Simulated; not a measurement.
Band offsets of InAs less GaAs at a (001) junction, both in the zinc blende type on the lattice of GaAs, plain interfaces, from a 10/8 superlattice relaxed at PBE. Every level ran on that geometry; hybrids on coarser meshes.

Values marked by level come from PBE (plane waves to 420 eV, PAW); HSE06 (plane waves to 420 eV, PAW); HSE06 with spin-orbit coupling (plane waves to 420 eV, PAW). Geometries and values that name no level are of the first. Values not marked SOC have no spin–orbit coupling; PBE gaps are too small against experiment. Its k-point mesh 8×8×1, Fermi–Dirac width 0.01 eV. HSE06 ran on meshes of its own (5×5×4, 5×5×3, 4×4×1, 4×4×3); its edges and gaps are taken over the mesh and over extra points off it, mostly where PBE has its edges.

| level | valence offset (eV) | conduction offset (eV) | alignment |
|---|---|---|---|
| HSE06 | +0.43 | -0.43 | – |
| HSE06+SOC | +0.42 | -0.41 | type I |

### Question
Why is there no PBE row?

### Answer
PBE closes the gap, or all but closes it, in a layer or in the superlattice, so band counts don't tell its edges and its line-up can't be trusted.
